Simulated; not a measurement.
**(Al,B)As: Al₁₅As₁₆B**

A 32-atom cell of (Al,B)As started in the zinc blende structure, site fractions Al 0.938, B 0.062, short-range order -0.07 among the nearest mixed sites of the first mixed sublattice (0 is random, a negative value favours unlike neighbours), space group I-43m at the end, an ordered arrangement that its symmetry holds.

The mixing enthalpy is taken against the end members in the zinc blende type, relaxed in the same cell and mesh.

Calculation: PBE (plane waves to 420 eV, PAW). Spin–orbit coupling is left out; PBE gaps are too small against experiment. Its k-point mesh 3×3×3, Fermi–Dirac width 0.01 eV.

* **volume per atom**: 22.80 Å³
* **Al–As bonds (within 1.22 times the sum of covalent radii)**: 2.478 Å on average, from 2.457 to 2.506 (60)
* **As–B bonds (within 1.22 times the sum of covalent radii)**: 2.168 Å on average, from 2.168 to 2.168 (4)
* **mixing enthalpy per site of the mixed sublattice**: 62 meV
* **departure of the mean lattice parameter from Vegard's line**: under 0.15 %, inside the noise of the relaxations
* **PBE gap over the mesh and listed points off it**: 1.41 eV

```yaml
crystal:
  lattice:
    - [-5.67123, 5.67123, 5.67123]
    - [5.67123, -5.67123, 5.67123]
    - [5.67123, 5.67123, -5.67123]
  atoms:
    - { symbol: Al, position: [0.00000, 0.24653, 0.75626] }
    - { symbol: Al, position: [0.00000, 0.50000, 0.50000] }
    - { symbol: Al, position: [0.00000, 0.75626, 0.24653] }
    - { symbol: Al, position: [0.24653, 0.00000, 0.75626] }
    - { symbol: B, position: [0.00000, 0.00000, 0.00000] }
    - { symbol: Al, position: [0.24374, 0.24374, 0.49026] }
    - { symbol: Al, position: [0.24374, 0.49026, 0.24374] }
    - { symbol: Al, position: [0.50974, 0.75347, 0.75347] }
    - { symbol: Al, position: [0.24653, 0.75626, 0.00000] }
    - { symbol: Al, position: [0.50000, 0.00000, 0.50000] }
    - { symbol: Al, position: [0.49026, 0.24374, 0.24374] }
    - { symbol: Al, position: [0.75347, 0.50974, 0.75347] }
    - { symbol: Al, position: [0.50000, 0.50000, 0.00000] }
    - { symbol: Al, position: [0.75347, 0.75347, 0.50974] }
    - { symbol: Al, position: [0.75626, 0.00000, 0.24653] }
    - { symbol: Al, position: [0.75626, 0.24653, 0.00000] }
    - { symbol: As, position: [0.24862, 0.50386, 0.00000] }
    - { symbol: As, position: [0.25524, 0.75138, 0.75138] }
    - { symbol: As, position: [0.24862, 0.00000, 0.50386] }
    - { symbol: As, position: [0.50386, 0.24862, 0.00000] }
    - { symbol: As, position: [0.22072, 0.22072, 0.22072] }
    - { symbol: As, position: [0.49614, 0.49614, 0.74476] }
    - { symbol: As, position: [0.49614, 0.74476, 0.49614] }
    - { symbol: As, position: [0.77928, 0.00000, 0.00000] }
    - { symbol: As, position: [0.50386, 0.00000, 0.24862] }
    - { symbol: As, position: [0.75138, 0.25524, 0.75138] }
    - { symbol: As, position: [0.74476, 0.49614, 0.49614] }
    - { symbol: As, position: [0.00000, 0.77928, 0.00000] }
    - { symbol: As, position: [0.75138, 0.75138, 0.25524] }
    - { symbol: As, position: [0.00000, 0.00000, 0.77928] }
    - { symbol: As, position: [0.00000, 0.24862, 0.50386] }
    - { symbol: As, position: [0.00000, 0.50386, 0.24862] }
```
